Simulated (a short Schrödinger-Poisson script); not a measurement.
Stack: MOS inversion layer, ZrO2 on p-type Si(100), at 300 K.

| layer | material | thickness (nm) | Na (cm⁻³) |
|---|---|---|---|
| 1 | ZrO2 | 9.9 | - |
| 2 | Si | 1800 | 5.6e16 |

The device is made up for the run: typed textbook-type constants, with dimensions and the other settings drawn at random. ZrO2: permittivity 25, conduction-band edge (eV) 1.45, gap (eV) 5.7, electron mass (mₑ) 0.3. Si: permittivity 11.7, conduction-band edge (eV) 0, gap (eV) 1.124, Nv at 300 K (cm⁻³) 3.1e19.

Channel valleys (confinement mass, in-plane density-of-states mass, number): Δ2 0.916, 0.19, 2; Δ4 0.19, 0.417, 4. At the gate the conduction-band edge of layer 1 lies 1.46 eV − eVg above the Fermi level of the channel; the field vanishes at the back. Gaps are held at their typed values at every temperature. Mesh 0.03 nm at interfaces.

Solved with a short Schrödinger-Poisson script written for these runs: 1D Poisson equation in equilibrium, electrons quantum, Hartree (BenDaniel-Duke, 12 states a valley, the channel's in-plane mass for all, wave functions ending at the dielectric), parabolic valleys, classical holes, full ionisation, no traps, pinning or gate leakage.

The same stack at other levels of the model or other numerical settings:

```csv
run,sheet density of all electrons at Vg = 0.75 V (cm⁻²),sheet density of all electrons at Vg = 0.15 V (cm⁻²),capacitance at Vg = 0.75 V (μF/cm²),centroid of the channel electrons at Vg = 0.75 V (nm),rough cost against the base
base,6.84e12,9.87e11,1.71,2.02,about 1
"electrons treated as classical, Boltzmann",8.67e12,1.42e12,2.07,0.74,0.04
"electrons treated as classical, Fermi-Dirac",8.31e12,1.40e12,1.95,0.93,0.2
mesh six times as coarse,6.85e12,9.87e11,1.71,2.02,0.3
one subband a valley,6.82e12,9.49e11,1.71,1.88,0.5
```

The classical rows ignore confinement, and Boltzmann statistics overrate the density once the band edge passes the Fermi level.
